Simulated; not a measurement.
Some atoms of an NVE trajectory of Pd (fcc), cell Pd32, begun in the crystal structure, held near 7 GPa [in the run: it stayed crystalline; mean temperature 311 K (target 300 K); density 11.85 g/cm³]; time step 4.0 fs, velocity Verlet. Level of theory: PBE (plane waves, PAW). On the run's last frame a denser k-mesh moved the forces by 0.027 eV/Å rms, the static pressure by -0.32 GPa and the free energy by -20 meV/atom, which is about how far such values are converged.

```csv
atom,mass (u),x y z (Å),v (Å/fs),F (eV/Å)
Pd1,106.420,-0.09582 -0.27765 0.17335,0.001549 -0.001422 -0.003263,0.9301 0.9637 -0.8657
Pd3,106.420,1.92841 -0.18308 2.09131,-0.000012 -0.001006 -0.000104,0.0859 -0.0392 -0.1136
Pd13,106.420,-0.04807 3.63642 3.97136,0.000322 -0.001115 0.001498,0.5034 0.8568 0.1799
Pd16,106.420,1.94989 5.67218 3.95814,0.002844 0.001379 0.000135,0.3207 0.1274 0.2916
Pd17,106.420,3.87146 -0.14120 0.19093,0.002060 0.000220 -0.001117,0.5719 0.0107 -0.9254
Pd29,106.420,4.01254 3.67905 4.03265,0.000474 -0.000100 0.002894,-0.4899 0.9004 -0.3609
Pd30,106.420,3.86699 5.74624 5.97959,-0.001174 -0.000871 0.001704,0.8688 0.2554 -0.5064
Pd31,106.420,5.91215 3.64167 5.90565,-0.000332 0.000270 -0.000431,-0.0951 0.5601 0.5123
```

Question: Give their positions one step later.

Answer: x' = x + vΔt + FΔt²/(2m), with 1 eV/(Å·u) = 0.0096485 Å/fs².
```json
[
 {"atom": "Pd1", "x' y' z' (Å)": "-0.08894 -0.28263 0.15968"},
 {"atom": "Pd3", "x' y' z' (Å)": "1.92843 -0.18713 2.09081"},
 {"atom": "Pd13", "x' y' z' (Å)": "-0.04641 3.63258 3.97748"},
 {"atom": "Pd16", "x' y' z' (Å)": "1.96150 5.67779 3.95889"},
 {"atom": "Pd17", "x' y' z' (Å)": "3.88012 -0.14031 0.18579"},
 {"atom": "Pd29", "x' y' z' (Å)": "4.01408 3.67930 4.04397"},
 {"atom": "Pd30", "x' y' z' (Å)": "3.86292 5.74294 5.98604"},
 {"atom": "Pd31", "x' y' z' (Å)": "5.91075 3.64316 5.90429"}
]
```
